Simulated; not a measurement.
# TiN: response to strain

Base system: TiN in the rock salt structure (space group Fm-3m, No. 225; relaxed with 0.1 eV smearing).

```
CELL_PARAMETERS angstrom
      0.00000     2.12370     2.12370
      2.12370     0.00000     2.12370
      2.12370     2.12370     0.00000
ATOMIC_POSITIONS crystal
  N  0.00000 0.00000 0.00000
  Ti 0.50000 0.50000 0.50000
```

Cartesian axes are those of the cell as printed.

Strains are applied to the cell and any free atomic positions relax; under biaxial strain the out-of-plane vector relaxes too; under stress the whole cell relaxes.

All numbers come from plane-wave PAW DFT at the PBE level (unnamed code 420 eV), no SOC, earlier PAW set.

Candidates:
(a) biaxial strain −0.85 %, plane normal [001], relaxed out of plane
(b) strain tensor (xx, yy, zz, yz, xz, xy) = (−0.52, +1.59, −0.54, +0.06, +0.63, +0.54) %
(c) isotropic strain −1.15 %
(d) uniaxial stress, 2 GPa tension along z
(e) isotropic strain −4.85 %

Notes on the quantities. energy relative to the base: free energy F.

Order them by energy relative to the base, lowest first.

(d) uniaxial stress, 2 GPa tension along z (+0.2 meV/atom), (a) biaxial strain −0.85 %, plane normal [001], relaxed out of plane (+2.9 meV/atom), (b) strain tensor (xx, yy, zz, yz, xz, xy) = (−0.52, +1.59, −0.54, +0.06, +0.63, +0.54) % (+5.4 meV/atom), (c) isotropic strain −1.15 % (+10 meV/atom), (e) isotropic strain −4.85 % (+0.206 eV/atom)

Beyond what the load breaks, stability against distortions was not tested. The final runs are not spin-polarised. An odd electron count without spin: TiN.
